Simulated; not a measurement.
Start from YN in the rock salt structure (space group Fm-3m, No. 225; a = 4.8198 Å). Axes: x, y, z lie along the cube axes.

Method: LDA (PAW; 420 eV plane waves; no SOC).

Strains are applied to the cell and any free atomic positions relax.

One change was made to it. Results:

| quantity | base | after |
|---|---|---|
| pressure (mean of the normal stresses, compression positive) | 0.0 GPa | -4.1 GPa |
| energy relative to the base (free energy F) | 0 meV/atom | +9.3 meV/atom |

Question: What was done to the base?
A) uniaxial strain ε_zz = −3.00 %
B) uniaxial strain ε_zz = +0.50 %
C) uniaxial strain ε_zz = +2.50 %

Answer: C, uniaxial strain ε_zz = +2.50 %. For comparison, the energy relative to the base in the other runs: uniaxial strain ε_zz = +0.50 % gives +0.4 meV/atom; uniaxial strain ε_zz = −3.00 % gives +17 meV/atom.

The mesh was chosen for an insulator and is coarse for the gapless case. Stability against distortions was not tested. All final runs are without spin polarisation.
